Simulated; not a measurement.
Consider a 24-atom cell of (Zr,Ti)SiO4 started in the zircon structure, site fractions Zr 0.750, Ti 0.250, short-range order -0.33 in the first shell of the mixed sites (0 is random, a negative value favours unlike neighbours), space group P-4m2 at the end, an ordered arrangement that its symmetry holds. Its start:

```xyz
24
Lattice="0.0000 0.0000 -6.0101 0.0000 6.6250 0.0000 6.6250 0.0000 0.0000" Properties=species:S:1:pos:R:3 pbc="T T T"
Ti     0.0000     0.0000     0.0000
Zr     3.3125     3.3125    -3.0051
Zr     0.0000     3.3125    -4.4956
Zr     3.3125     0.0000    -1.5146
Si     3.3125     0.0000    -4.5413
Si     0.0000     3.3125    -1.4689
Si     0.0000     0.0000    -3.0051
Si     3.3125     3.3125     0.0000
O      3.3125     2.0907    -1.0808
O      0.0000     5.4285    -4.1230
O      4.5688     0.0000    -5.6067
O      1.2165     3.3125    -2.5644
O      6.6249     1.1965    -4.1230
O      3.3125     4.5342    -1.0808
O      2.0562     0.0000    -5.6067
O      5.4085     3.3125    -2.5644
O      3.3125     1.2165    -3.4458
O      0.0000     4.5688    -0.4035
O      1.1965     0.0000    -1.8871
O      4.5342     3.3125    -4.9293
O      3.3125     5.4085    -3.4458
O      0.0000     2.0562    -0.4035
O      2.0907     3.3125    -4.9293
O      5.4285     0.0000    -1.8871
```

Values marked by level come from PBE (plane waves to 420 eV, PAW); HSE06 (plane waves to 420 eV, PAW). Geometries and values that name no level are of the first. Scalar-relativistic, without spin–orbit coupling; the runs are not spin-polarised; PBE gaps are too small against experiment. Its k-point mesh 4×4×4, Fermi–Dirac width 0.01 eV. HSE06 ran on meshes of its own (3×3×3); its edges and gaps are taken over the mesh and over extra points off it, mostly where PBE has its edges.

Q: Predict the alloy's volume, bond lengths and gap.

A: 
- volume per atom = 10.91 Å³
- O–Zr bonds = 2.205 Å on average, from 2.125 to 2.284 (24)
- O–Si bonds = 1.638 Å on average, from 1.630 to 1.648 (16)
- O–Ti bonds = 2.159 Å on average, from 2.090 to 2.228 (8)
- Si–Zr bonds = 2.998 Å on average, from 2.976 to 3.019 (6)
- PBE gap over the mesh and listed points off it = 2.42 eV
- HSE06 gap (3×3×3 mesh) = 4.00 eV
